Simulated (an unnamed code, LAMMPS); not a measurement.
Si well of 8 atomic layers along [001] in random Si0.5Ge0.5, interfaces sharp

Cell 16.85 × 16.85 × 44.41 Å, Si361Ge215, 576 atoms. Prepared with Tersoff's 1989 multicomponent potential (SiCGe.tersoff) in LAMMPS: minimisation of the atomic positions in this fixed cell, which is under tension with this potential (pressure -3.5 GPa).

That structure was relaxed on in the same fixed cell with PBE (pressure -1.0 GPa at the end), support functions at accuracy medium on the grid of 370 eV (unnamed code). Basis: localised support functions (accuracy medium) on a full density matrix. k-points: zone centre alone; occupations: Fermi-Dirac, 0.010 eV; spin polarisation not allowed. Spin-orbit coupling is left out.

Task: What does DFT change in the classical structure?

Result: The energy falls by 0.4 meV an atom over 3 steps; atoms move by 0.014 Å root mean square, 0.03 Å at most.
```tsv
quantity	classical minimum	after DFT steps
4-fold atoms (%)	100.0	100.0
spread of bond angles (°)	1.2	1.3
```
